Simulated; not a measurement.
System: rock-salt LaN. Method: r²SCAN (plane waves, PAW).

Run with plane-wave cutoff 560 eV, 12×12×12 k mesh, Fermi–Dirac smearing 0.01 eV, scalar-relativistic PAW data made under PBE.

The cell is scaled about its equilibrium volume:

```csv
V (Å³/atom),P (GPa),direct gap at Γ (eV)
17.544,9.14,3.665
17.917,5.78,3.621
18.290,2.77,3.576
18.664,0.00,3.533
19.037,-2.50,3.492
19.410,-4.75,3.451
19.783,-6.77,3.410
```

The fundamental gap (0.21 eV at the equilibrium volume, with added k points) lies elsewhere than Γ–Γ.

Spin–orbit coupling is not included; it can close the smallest gap of 0.21 eV.

The program is a quantum-chemistry and plane-wave code.
